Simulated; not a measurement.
Li2O: strain tensor (xx, yy, zz, yz, xz, xy) = (+0.02, −1.47, +0.56, −0.79, −0.83, +0.76) %

Consider Li2O in the anti-fluorite structure (space group Fm-3m, No. 225; a = 4.6261 Å). Axes: x, y, z lie along the cube axes.

It is then changed as follows: strain tensor (xx, yy, zz, yz, xz, xy) = (+0.02, −1.47, +0.56, −0.79, −0.83, +0.76) %, atoms relaxed at fixed cell.

The values are results of PBE, PAW, 420 eV (spin-orbit coupling left out), not measurements. Settings: 12×12×12 k-points, 0.05 eV Fermi–Dirac smearing.

The volume per atom drops by 0.08 Å³ to 8.17 Å³ and the space group becomes P-1 (No. 2) (base: Fm-3m (No. 225)). The energy grows by 2.3 meV/atom and the pressure (mean of the normal stresses, compression positive) goes from zero to 0.79 GPa. The band gap shrinks by 0.06 eV to 4.92 eV and the gap character comes out as indirect, Γ → V. The smallest direct gap stays essentially unchanged (5.23 eV against 5.24 eV) and the electron mass goes from 0.85 mₑ along k, 0.44 mₑ across (at X) to 0.81 mₑ along k, 0.44 mₑ across (at X). The valence-band top at Γ (three highest levels, from the VBM) becomes 0.00, -0.04, -0.09 eV (base: 0.00, 0.00, 0.00 eV) and the valley order (the lowest conduction-band minima on the path, energy above the VBM, named in the base's zone) becomes X along [010] 4.92 eV; X along [100] 4.96 eV; X along [001] 4.98 eV; Γ 5.24 eV (base: X along ⟨100⟩ 4.98 eV; Γ 5.23 eV). The stress (xx, yy, zz, yz, xz, xy; compression positive) is (0.22, 2.96, -0.80, 0.88, 0.90, -0.85) GPa.

Masses are band curvatures over ±0.01 Å⁻¹ around the edge. Along k means along the line from Γ to the band edge. No phonon test of stability was made. k-point labels follow each cell's own Brillouin zone.
